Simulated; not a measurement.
## Short convergence ladders for the (001) slab of H2 (cut from a parent of space group no. 194; 8 atoms in the cell)

```
H
1.0
    3.82093     0.00000     0.00000
   -1.91047     3.30902     0.00000
    0.00000     0.00000    22.27028
H
8
Direct
  0.33333   0.66667   0.31432
  0.66667   0.33333   0.46020
  0.66667   0.33333   0.42706
  0.33333   0.66667   0.34747
  0.33333   0.66667   0.53980
  0.66667   0.33333   0.68568
  0.66667   0.33333   0.65254
  0.33333   0.66667   0.57294
```

Base method: PBE (plane waves, PAW).

Base settings: basis.ecutwfc = 420 eV; kpoints.mp_grid.grid = 7 7 1; hamiltonian.xc = pbe; hamiltonian.pseudopotentials = {kind: paw} (the program's default PAW files); scf.occupations.method = fermi_dirac; scf.occupations.width = 0.05 eV.

The count of work is k-points × plane waves × bands × iterations; it is no time. 

**The k-point mesh**

Only quantities that move along the ladder and can be compared are tabulated.

| kpoints.mp_grid.grid | free energy less the last step's (meV/atom) | largest difference of a force vector from the last step's (eV/Å) | count of work / last |
|---|---|---|---|
| 2 2 1 | 2.03 | 0.014 | 0.050 |
| 3 3 1 | -0.02 | 0.000 | 0.075 |
| 4 4 1 | -0.02 | 0.000 | 0.10 |
| 5 5 1 | 0.02 | 0.000 | 0.12 |
| 6 6 1 | -0.01 | 0.000 | 0.17 |
| 7 7 1 | -0.01 | 0.000 | 0.20 |
| 9 9 1 | -0.01 | 0.000 | 0.30 |
| 10 10 1 | 0.00 | 0.000 | 0.35 |
| 12 12 1 | 0.00 | 0.000 | 0.47 |
| 14 14 1 | 0.00 | 0.000 | 0.60 |
| 16 16 1 | 0.00 | 0.000 | 0.75 |
| 19 19 1 | 0.00 | 0.000 | 1.0 |

Coarsest kpoints.mp_grid.grid that holds the free energy within 1 meV/atom of the last step, with all finer ones: 3 3 1, at 0.075 of the last step's count of work; the step before is off by 2.0 meV/atom.

Coarsest kpoints.mp_grid.grid that holds the forces within 0.01 eV/Å of the last step, with all finer ones: 3 3 1, at 0.075 of the last step's count of work; the step before is off by 0.014 eV/Å.

**The depth of the slab**

On a (001) slab of H2 (cut from a parent of space group no. 194; 4 atoms in the cell), and deeper slabs.

The mesh stays at the base's, so the ladder's end is converged at best in this setting alone.

Only quantities that move along the ladder and can be compared are tabulated.

| atoms | gap on the mesh (eV) | count of work / last |
|---|---|---|
| 4 | 9.267 | 0.068 |
| 8 | 9.197 | 0.17 |
| 12 | 9.145 | 0.32 |
| 16 | 9.115 | 0.51 |
| 20 | 9.099 | 0.74 |
| 24 | 9.089 | 1.0 |

Smallest size that holds the gap on the mesh within 0.1 eV of the last step, with all finer ones: 12, at 0.32 of the last step's count of work; the step before is off by 0.11 eV.

On the base run: the starting cell comes from a database of computed structures (which also holds hypothetical and non-ambient phases and stackings), without a prior relaxation at this level. The slab is cut from that crystal, and its faces are unrelaxed. Its lattice was rescaled by up to half a per cent.

Keys are those of the program.
